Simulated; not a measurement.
# A computed series for GeSe: stacking variants

The parent structure is GeSe in the GeS type structure (space group Pnma, No. 62; layered, stacked along the Cartesian x axis).

```
GeSe
1.0
   10.96143     0.00000     0.00000
    0.00000     3.87567     0.00000
    0.00000     0.00000     4.43211
Ge Se
4 4
Direct
  0.12324   0.25000   0.11389
  0.37676   0.75000   0.61389
  0.87676   0.75000   0.88611
  0.62324   0.25000   0.38611
  0.85451   0.25000   0.49850
  0.64549   0.75000   0.99850
  0.14549   0.75000   0.50150
  0.35451   0.25000   0.00150
```

Each stacking is fully relaxed; a/√3 is a third of the long diagonal of a hexagonal layer's cell, and shifts in brackets are in units of the in-plane vectors.

Method: PBE-D3(BJ) (PAW, scalar-relativistic without spin-orbit coupling).

Notes on the quantities. energy relative to the base: σ→0; to 0.01 eV only: unlike meshes or grids; gap character: in this cell's own zone, which can be folded.

```json
[
 {"case": "base", "energy relative to the base": "0 meV/atom", "gap character": "indirect, Γ–Z (at 0.67 of the way) → Γ–Z (at 0.17 of the way)", "density": "5.35 g/cm³"},
 {"case": "one layer a cell, next layer shifted by [1/2, 0], start Cmc2_1", "energy relative to the base": "+5 meV/atom", "gap character": "indirect, T–Y (33 % along) → Y–C_0 (at 0.11 of the way)", "density": "5.34 g/cm³"},
 {"case": "two layers a cell, second turned by 180° and not shifted, start Pnnm", "energy relative to the base": "+18 meV/atom", "gap character": "indirect, k = (3/8, 0, 0) in the run's primitive reciprocal basis → Γ–Z (33 % along)", "density": "5.28 g/cm³"},
 {"case": "one layer a cell, next layer shifted by [0, 1/2], start Ama2", "energy relative to the base": "+16 meV/atom", "gap character": "indirect, k = (0, 0.125, 1/4) in the run's primitive reciprocal basis → Y", "density": "5.30 g/cm³"},
 {"case": "one layer a cell, next layer shifted by [1/2, 1/2], start Imm2", "energy relative to the base": "+0.05 eV/atom", "gap character": "–", "density": "4.98 g/cm³"},
 {"case": "one layer a cell, next layer not shifted, start Pmn2_1", "energy relative to the base": "+9 meV/atom", "gap character": "indirect, Γ–Z (78 % along) → S", "density": "5.21 g/cm³"},
 {"case": "two layers a cell, second turned by 180° and shifted by [0, 1/2], start Pnnm", "energy relative to the base": "+18 meV/atom", "gap character": "indirect, k = (3/8, 0, 0) in the run's primitive reciprocal basis → Γ–Z (33 % along)", "density": "5.28 g/cm³"}
]
```

No phonon test of stability was made. The final runs are not spin-polarised. The D3 term's C6 switches between coordination references near this geometry, which can add small steps to energies. The size and character of the gaps can change with the level of theory. k-point labels follow each cell's own Brillouin zone.
